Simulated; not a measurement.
Start of a relaxation of GaP/Ga0.75In0.25P zinc blende (001) superlattice on GaP (the alloy is one fixed pattern in a 16-atom cell, repeated, and so ordered):

```yaml
crystal:
  lattice:
    - [7.78778, 0.00000, 0.00000]
    - [0.00000, 7.78778, 0.00000]
    - [0.00000, 0.00000, 33.60268]
  atoms:
    - { symbol: Ga, position: [0.00000, 0.00000, 0.00000] }
    - { symbol: Ga, position: [0.00000, 0.50000, 0.00000] }
    - { symbol: Ga, position: [0.50000, 0.00000, 0.00000] }
    - { symbol: Ga, position: [0.50000, 0.50000, 0.00000] }
    - { symbol: P, position: [0.25000, 0.00000, 0.04096] }
    - { symbol: P, position: [0.25000, 0.50000, 0.04096] }
    - { symbol: P, position: [0.75000, 0.00000, 0.04096] }
    - { symbol: P, position: [0.75000, 0.50000, 0.04096] }
    - { symbol: Ga, position: [0.25000, 0.25000, 0.08191] }
    - { symbol: Ga, position: [0.25000, 0.75000, 0.08191] }
    - { symbol: Ga, position: [0.75000, 0.25000, 0.08191] }
    - { symbol: Ga, position: [0.75000, 0.75000, 0.08191] }
    - { symbol: P, position: [0.00000, 0.25000, 0.12287] }
    - { symbol: P, position: [0.00000, 0.75000, 0.12287] }
    - { symbol: P, position: [0.50000, 0.25000, 0.12287] }
    - { symbol: P, position: [0.50000, 0.75000, 0.12287] }
    - { symbol: Ga, position: [0.00000, 0.00000, 0.16382] }
    - { symbol: Ga, position: [0.00000, 0.50000, 0.16382] }
    - { symbol: Ga, position: [0.50000, 0.00000, 0.16382] }
    - { symbol: Ga, position: [0.50000, 0.50000, 0.16382] }
    - { symbol: P, position: [0.25000, 0.00000, 0.20478] }
    - { symbol: P, position: [0.25000, 0.50000, 0.20478] }
    - { symbol: P, position: [0.75000, 0.00000, 0.20478] }
    - { symbol: P, position: [0.75000, 0.50000, 0.20478] }
    - { symbol: Ga, position: [0.25000, 0.25000, 0.24574] }
    - { symbol: Ga, position: [0.25000, 0.75000, 0.24574] }
    - { symbol: Ga, position: [0.75000, 0.25000, 0.24574] }
    - { symbol: Ga, position: [0.75000, 0.75000, 0.24574] }
    - { symbol: P, position: [0.00000, 0.25000, 0.28669] }
    - { symbol: P, position: [0.00000, 0.75000, 0.28669] }
    - { symbol: P, position: [0.50000, 0.25000, 0.28669] }
    - { symbol: P, position: [0.50000, 0.75000, 0.28669] }
    - { symbol: Ga, position: [0.00000, 0.00000, 0.32765] }
    - { symbol: Ga, position: [0.00000, 0.50000, 0.32765] }
    - { symbol: Ga, position: [0.50000, 0.00000, 0.32765] }
    - { symbol: Ga, position: [0.50000, 0.50000, 0.32765] }
    - { symbol: P, position: [0.25000, 0.00000, 0.36860] }
    - { symbol: P, position: [0.25000, 0.50000, 0.36860] }
    - { symbol: P, position: [0.75000, 0.00000, 0.36860] }
    - { symbol: P, position: [0.75000, 0.50000, 0.36860] }
    - { symbol: Ga, position: [0.25000, 0.25000, 0.40956] }
    - { symbol: Ga, position: [0.25000, 0.75000, 0.40956] }
    - { symbol: Ga, position: [0.75000, 0.25000, 0.40956] }
    - { symbol: Ga, position: [0.75000, 0.75000, 0.40956] }
    - { symbol: P, position: [0.00000, 0.25000, 0.45051] }
    - { symbol: P, position: [0.00000, 0.75000, 0.45051] }
    - { symbol: P, position: [0.50000, 0.25000, 0.45051] }
    - { symbol: P, position: [0.50000, 0.75000, 0.45051] }
    - { symbol: Ga, position: [0.00000, 0.00000, 0.49147] }
    - { symbol: Ga, position: [0.00000, 0.50000, 0.49147] }
    - { symbol: In, position: [0.50000, 0.00000, 0.49147] }
    - { symbol: Ga, position: [0.50000, 0.50000, 0.49147] }
    - { symbol: P, position: [0.25000, 0.00000, 0.53385] }
    - { symbol: P, position: [0.25000, 0.50000, 0.53385] }
    - { symbol: P, position: [0.75000, 0.00000, 0.53385] }
    - { symbol: P, position: [0.75000, 0.50000, 0.53385] }
    - { symbol: Ga, position: [0.25000, 0.25000, 0.57623] }
    - { symbol: In, position: [0.25000, 0.75000, 0.57623] }
    - { symbol: Ga, position: [0.75000, 0.25000, 0.57623] }
    - { symbol: Ga, position: [0.75000, 0.75000, 0.57623] }
    - { symbol: P, position: [0.00000, 0.25000, 0.61860] }
    - { symbol: P, position: [0.00000, 0.75000, 0.61860] }
    - { symbol: P, position: [0.50000, 0.25000, 0.61860] }
    - { symbol: P, position: [0.50000, 0.75000, 0.61860] }
    - { symbol: Ga, position: [0.00000, 0.00000, 0.66098] }
    - { symbol: Ga, position: [0.00000, 0.50000, 0.66098] }
    - { symbol: In, position: [0.50000, 0.00000, 0.66098] }
    - { symbol: Ga, position: [0.50000, 0.50000, 0.66098] }
    - { symbol: P, position: [0.25000, 0.00000, 0.70336] }
    - { symbol: P, position: [0.25000, 0.50000, 0.70336] }
    - { symbol: P, position: [0.75000, 0.00000, 0.70336] }
    - { symbol: P, position: [0.75000, 0.50000, 0.70336] }
    - { symbol: Ga, position: [0.25000, 0.25000, 0.74574] }
    - { symbol: In, position: [0.25000, 0.75000, 0.74574] }
    - { symbol: Ga, position: [0.75000, 0.25000, 0.74574] }
    - { symbol: Ga, position: [0.75000, 0.75000, 0.74574] }
    - { symbol: P, position: [0.00000, 0.25000, 0.78811] }
    - { symbol: P, position: [0.00000, 0.75000, 0.78811] }
    - { symbol: P, position: [0.50000, 0.25000, 0.78811] }
    - { symbol: P, position: [0.50000, 0.75000, 0.78811] }
    - { symbol: Ga, position: [0.00000, 0.00000, 0.83049] }
    - { symbol: Ga, position: [0.00000, 0.50000, 0.83049] }
    - { symbol: In, position: [0.50000, 0.00000, 0.83049] }
    - { symbol: Ga, position: [0.50000, 0.50000, 0.83049] }
    - { symbol: P, position: [0.25000, 0.00000, 0.87287] }
    - { symbol: P, position: [0.25000, 0.50000, 0.87287] }
    - { symbol: P, position: [0.75000, 0.00000, 0.87287] }
    - { symbol: P, position: [0.75000, 0.50000, 0.87287] }
    - { symbol: Ga, position: [0.25000, 0.25000, 0.91525] }
    - { symbol: In, position: [0.25000, 0.75000, 0.91525] }
    - { symbol: Ga, position: [0.75000, 0.25000, 0.91525] }
    - { symbol: Ga, position: [0.75000, 0.75000, 0.91525] }
    - { symbol: P, position: [0.00000, 0.25000, 0.95762] }
    - { symbol: P, position: [0.00000, 0.75000, 0.95762] }
    - { symbol: P, position: [0.50000, 0.25000, 0.95762] }
    - { symbol: P, position: [0.50000, 0.75000, 0.95762] }
```

All values below come from PBE (plane waves to 420 eV, PAW). Scalar-relativistic, without spin–orbit coupling. Its k-point mesh 3×3×1, Fermi–Dirac width 0.01 eV.

Held fixed: cell quantities a, b, angles; free forces relaxed under 0.025 eV/Å.

Question: What does it relax into, and how much energy is released?

Answer: The energy falls by 2.130 eV, and the end has space group C2.

```yaml
crystal:
  lattice:
    - [7.78778, 0.00000, 0.00000]
    - [0.00000, 7.78778, 0.00000]
    - [0.00000, 0.00000, 33.61585]
  atoms:
    - { symbol: Ga, position: [0.99828, 0.00251, 0.99954] }
    - { symbol: Ga, position: [0.99828, 0.49772, 0.00034] }
    - { symbol: Ga, position: [0.50184, 0.00236, 0.99919] }
    - { symbol: Ga, position: [0.50188, 0.49771, 0.99944] }
    - { symbol: P, position: [0.25043, 0.00032, 0.03991] }
    - { symbol: P, position: [0.25094, 0.49978, 0.04026] }
    - { symbol: P, position: [0.74966, 0.00254, 0.04083] }
    - { symbol: P, position: [0.74916, 0.49761, 0.04119] }
    - { symbol: Ga, position: [0.25039, 0.24985, 0.08126] }
    - { symbol: Ga, position: [0.25039, 0.75025, 0.08102] }
    - { symbol: Ga, position: [0.74966, 0.24981, 0.08213] }
    - { symbol: Ga, position: [0.74969, 0.75026, 0.08133] }
    - { symbol: P, position: [0.00087, 0.24994, 0.12244] }
    - { symbol: P, position: [0.00037, 0.75011, 0.12208] }
    - { symbol: P, position: [0.49913, 0.24982, 0.12255] }
    - { symbol: P, position: [0.49969, 0.75024, 0.12219] }
    - { symbol: Ga, position: [0.00034, 0.99981, 0.16318] }
    - { symbol: Ga, position: [0.00034, 0.50023, 0.16319] }
    - { symbol: Ga, position: [0.49966, 0.99980, 0.16319] }
    - { symbol: Ga, position: [0.49966, 0.50024, 0.16321] }
    - { symbol: P, position: [0.25021, 0.99979, 0.20406] }
    - { symbol: P, position: [0.25007, 0.50022, 0.20417] }
    - { symbol: P, position: [0.74978, 0.99992, 0.20396] }
    - { symbol: P, position: [0.74992, 0.50009, 0.20407] }
    - { symbol: Ga, position: [0.25019, 0.24965, 0.24495] }
    - { symbol: Ga, position: [0.25019, 0.75034, 0.24494] }
    - { symbol: Ga, position: [0.74978, 0.24965, 0.24494] }
    - { symbol: Ga, position: [0.74977, 0.75035, 0.24493] }
    - { symbol: P, position: [0.00006, 0.24910, 0.28570] }
    - { symbol: P, position: [0.00018, 0.75089, 0.28559] }
    - { symbol: P, position: [0.49989, 0.24961, 0.28605] }
    - { symbol: P, position: [0.49975, 0.75033, 0.28594] }
    - { symbol: Ga, position: [0.00016, 0.99962, 0.32690] }
    - { symbol: Ga, position: [0.00019, 0.50033, 0.32600] }
    - { symbol: Ga, position: [0.49975, 0.99962, 0.32712] }
    - { symbol: Ga, position: [0.49974, 0.50030, 0.32679] }
    - { symbol: P, position: [0.24969, 0.99960, 0.36824] }
    - { symbol: P, position: [0.24747, 0.50032, 0.36731] }
    - { symbol: P, position: [0.75021, 0.99908, 0.36788] }
    - { symbol: P, position: [0.75238, 0.50082, 0.36695] }
    - { symbol: Ga, position: [0.24754, 0.25176, 0.40861] }
    - { symbol: Ga, position: [0.24769, 0.74813, 0.40894] }
    - { symbol: Ga, position: [0.75224, 0.25175, 0.40780] }
    - { symbol: Ga, position: [0.75225, 0.74808, 0.40868] }
    - { symbol: P, position: [0.99730, 0.24910, 0.44997] }
    - { symbol: P, position: [0.99967, 0.75089, 0.45089] }
    - { symbol: P, position: [0.50218, 0.26103, 0.44767] }
    - { symbol: P, position: [0.50030, 0.73873, 0.44862] }
    - { symbol: Ga, position: [0.99725, 0.00187, 0.49223] }
    - { symbol: Ga, position: [0.99787, 0.49821, 0.49113] }
    - { symbol: In, position: [0.50260, 0.00166, 0.49240] }
    - { symbol: Ga, position: [0.50257, 0.49804, 0.49165] }
    - { symbol: P, position: [0.23749, 0.01175, 0.53493] }
    - { symbol: P, position: [0.24826, 0.48895, 0.53122] }
    - { symbol: P, position: [0.76223, 0.99861, 0.53728] }
    - { symbol: P, position: [0.75280, 0.50069, 0.53361] }
    - { symbol: Ga, position: [0.24517, 0.25512, 0.57653] }
    - { symbol: In, position: [0.24550, 0.74552, 0.57715] }
    - { symbol: Ga, position: [0.75431, 0.25414, 0.57600] }
    - { symbol: Ga, position: [0.75529, 0.74547, 0.57714] }
    - { symbol: P, position: [0.99715, 0.25221, 0.61905] }
    - { symbol: P, position: [0.98819, 0.74929, 0.62271] }
    - { symbol: P, position: [0.50173, 0.26153, 0.61558] }
    - { symbol: P, position: [0.51261, 0.73784, 0.61924] }
    - { symbol: Ga, position: [0.99483, 0.00475, 0.66203] }
    - { symbol: Ga, position: [0.99582, 0.49600, 0.66162] }
    - { symbol: In, position: [0.50445, 0.00442, 0.66160] }
    - { symbol: Ga, position: [0.50497, 0.49500, 0.66118] }
    - { symbol: P, position: [0.23779, 0.01222, 0.70407] }
    - { symbol: P, position: [0.24926, 0.48856, 0.70063] }
    - { symbol: P, position: [0.76143, 0.00075, 0.70752] }
    - { symbol: P, position: [0.75207, 0.49791, 0.70407] }
    - { symbol: Ga, position: [0.24526, 0.25516, 0.74612] }
    - { symbol: In, position: [0.24559, 0.74555, 0.74654] }
    - { symbol: Ga, position: [0.75399, 0.25418, 0.74653] }
    - { symbol: Ga, position: [0.75499, 0.74503, 0.74695] }
    - { symbol: P, position: [0.99780, 0.25285, 0.78909] }
    - { symbol: P, position: [0.98847, 0.74828, 0.79255] }
    - { symbol: P, position: [0.50069, 0.26179, 0.78544] }
    - { symbol: P, position: [0.51215, 0.73740, 0.78890] }
    - { symbol: Ga, position: [0.99487, 0.00481, 0.83160] }
    - { symbol: Ga, position: [0.99586, 0.49570, 0.83213] }
    - { symbol: In, position: [0.50448, 0.00448, 0.83099] }
    - { symbol: Ga, position: [0.50452, 0.49472, 0.83100] }
    - { symbol: P, position: [0.23824, 0.01244, 0.87320] }
    - { symbol: P, position: [0.25138, 0.48786, 0.87085] }
    - { symbol: P, position: [0.76106, 0.00174, 0.87692] }
    - { symbol: P, position: [0.74930, 0.49721, 0.87452] }
    - { symbol: Ga, position: [0.24810, 0.25275, 0.91587] }
    - { symbol: In, position: [0.24834, 0.74741, 0.91577] }
    - { symbol: Ga, position: [0.75182, 0.25214, 0.91699] }
    - { symbol: Ga, position: [0.75199, 0.74742, 0.91648] }
    - { symbol: P, position: [0.00093, 0.25270, 0.95816] }
    - { symbol: P, position: [0.98894, 0.74782, 0.96049] }
    - { symbol: P, position: [0.49909, 0.25033, 0.95722] }
    - { symbol: P, position: [0.51130, 0.74970, 0.95952] }
```
